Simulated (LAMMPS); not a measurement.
Symmetric tilt boundaries about [1-10] in Cu (fcc) at 0 K, each the lowest of many starting structures.

Method: classical force field (static), pair style eam/alloy, file Cu_zhou.eam.alloy (LAMMPS).

```json
[
 {"rotation (°)": "38.9", "energy": "0.615 J/m²", "Σ": "9", "excess volume": "0.05 Å", "plane": "(114)"},
 {"rotation (°)": "70.5", "energy": "0.590 J/m²", "Σ": "3", "excess volume": "0.00 Å", "plane": "(112)"},
 {"rotation (°)": "130", "energy": "0.664 J/m²", "Σ": "11", "excess volume": "0.13 Å", "plane": "(332)"}
]
```
